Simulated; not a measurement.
Consider the surface energy of the Nb2ZnC(0001) slab, the mean of its two faces. Reaction: 4 Nb2ZnC (P6₃/mmc) → cell A.

Cell A: a slab of Nb2ZnC (P6₃/mmc) cut along (0001), 16 atoms, hexagonal cell of 3.15 Å (8.6 Å²), symmetry P3m1 within 0.02 Å, 25.1 Å thick under 16 Å of vacuum, in-plane vectors held at the crystal's; planes from bottom to top: (Zn | Nb | C | Nb) × 4, its two faces unlike (dipole correction applied); all atoms within 0.5 Å of the crystal's sites, in a cell too small to show a reconstruction; the host is a structure built by hand that this text hasn't matched to a measured one; spin state with PBE: run without spin, k-point mesh 17×17×1.
```
CELL_PARAMETERS angstrom
      3.14857     0.00000     0.00000
     -1.57429     2.72674     0.00000
      0.00000     0.00000    41.22506
ATOMIC_POSITIONS crystal
  Nb 0.66667 0.33333 0.41413
  Nb 0.33333 0.66667 0.80427
  Nb 0.33333 0.66667 0.24797
  Nb 0.66667 0.33333 0.30633
  Zn 0.66667 0.33333 0.19608
  Zn 0.33333 0.66667 0.36016
  C  0.00000 0.00000 0.77579
  C  0.00000 0.00000 0.27722
  Nb 0.66667 0.33333 0.74661
  Nb 0.33333 0.66667 0.47235
  Nb 0.33333 0.66667 0.58037
  Nb 0.66667 0.33333 0.63862
  Zn 0.66667 0.33333 0.52637
  Zn 0.33333 0.66667 0.69255
  C  0.00000 0.00000 0.44324
  C  0.00000 0.00000 0.60949
```

Reference: Nb2ZnC (P6₃/mmc), 8 atoms in the cell, the relaxed perfect crystal repeated, atoms not moved again; this is a structure built by hand that this text hasn't matched to a measured one; spin state with PBE: run without spin, k-point mesh 17×17×4 on the run's own vectors.

All numbers come from an electronic-structure code, plane waves with PAW, the program's default PAW set, cutoff 420 eV, 500 eV for r2SCAN. The structures are at rest with PBE, within the held lattices; other levels are single points on them. Neutral cells; Fermi-Dirac smearing of at most 0.10 eV in the solids, energies taken to zero width. The lattices are those relaxed with PBE, so at other levels the solids can be strained, which adds to the spread. A dispersion term (D3(BJ), or D4 for r2SCAN) was computed beside these levels and is taken off wherever the name lacks it. The PAW files were made for PBE and serve at the other functionals too. Space groups of crystals are read within 0.01 Å. No zero-point or thermal terms. No structure search was made; lower ones may exist. No correction for cell size.

Question: Give the value at the level PBE.

Answer: 1.65 J/m², for 4 Nb2ZnC (P6₃/mmc) → cell A.

Question: How does the value move with the functional?

Answer: 
```csv
Functional,value (J/m²),less PBE
r2SCAN,1.82,0.17
```

The levels shown span 0.17 J/m², from PBE (1.65) to r2SCAN (1.82).
